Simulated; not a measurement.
**CdS: uniaxial strain ε_zz = −0.50 %**

Base system: CdS in the zinc blende structure (space group F-43m, No. 216; a = 5.9267 Å). Axes: x, y, z lie along the cube axes.

One thing is altered: the cell is compressed by 0.50 % along z with no lateral relaxation; the atoms relax in the strained cell.

The values are results of plane-wave PAW DFT at the PBE level (unnamed code 420 eV), without spin-orbit coupling, not measurements. Γ-centred 10×10×10 mesh, Fermi–Dirac width 0.05 eV.

- Volume per atom = 25.89 Å³ (base 26.02 Å³)
- Shortest interatomic distance = 256.2 pm (base 256.6 pm)
- Energy relative to the base (free energy F) = +0.1 meV/atom
- Pressure (mean of the normal stresses, compression positive) = 0.27 GPa (base 0.00 GPa)
- Band gap = 1.04 eV (base 1.04 eV)
- Gap character = direct at Γ (base direct at Γ)
- Electron mass = 0.12 mₑ (at Γ) (base 0.12 mₑ (at Γ))
- Valence-band top at Γ (three highest levels, from the VBM) = 0.00, -0.01, -0.01 eV (base 0.00, 0.00, 0.00 eV)
- Stress (xx, yy, zz, yz, xz, xy; compression positive) = (0.24, 0.24, 0.33, 0.00, 0.00, 0.00) GPa

Final structure:

```yaml
crystal:
  lattice:
    - [0.00000, 2.96333, 2.94851]
    - [2.96333, 0.00000, 2.94851]
    - [2.96333, 2.96333, 0.00000]
  atoms:
    - { symbol: Cd, position: [0.00000, 0.00000, 0.00000] }
    - { symbol: S, position: [0.25000, 0.25000, 0.25000] }
```

Effective masses come from finite differences of ±0.01 Å⁻¹. No phonon test of stability was made. k-point labels follow each cell's own Brillouin zone.
